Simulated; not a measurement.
**Hypothetical fluorite HfSi2: pressure 50 GPa**

Take HfSi2 in the fluorite structure (space group Fm-3m, No. 225; a = 6.183 Å; a hypothetical phase, not in the database extracts checked) as the base.

One thing is altered: cell and atoms relaxed at a pressure of 50 GPa.

Calculations: DFT with PBEsol, PAW potentials and a 420 eV plane-wave cutoff, scalar-relativistic without spin-orbit coupling, earlier PAW set. k-mesh 13×13×13 (Γ-centred); smearing 0.05 eV (Fermi–Dirac).

The volume per atom falls by 5.34 Å³, from 19.70 Å³ to 14.36 Å³ and the lattice parameter a drops by 0.619 Å, from 6.183 Å to 5.564 Å. The shortest interatomic distance shrinks by 0.268 Å to 2.409 Å and the enthalpy H = E + PV relative to the base's energy amounts to +5.13 eV/atom. The band gap remains zero.

Final structure:

```yaml
crystal:
  lattice:
    - [0.00000, 2.78211, 2.78211]
    - [2.78211, 0.00000, 2.78211]
    - [2.78211, 2.78211, 0.00000]
  atoms:
    - { symbol: Hf, position: [0.00000, 0.00000, 0.00000] }
    - { symbol: Si, position: [0.25000, 0.25000, 0.25000] }
    - { symbol: Si, position: [0.75000, 0.75000, 0.75000] }
```

Load acts through the strain it causes; cell and atoms are relaxed under it. Whether these cells are dynamically stable was not tested. Competing high-pressure phases were not computed. All final runs are without spin polarisation.
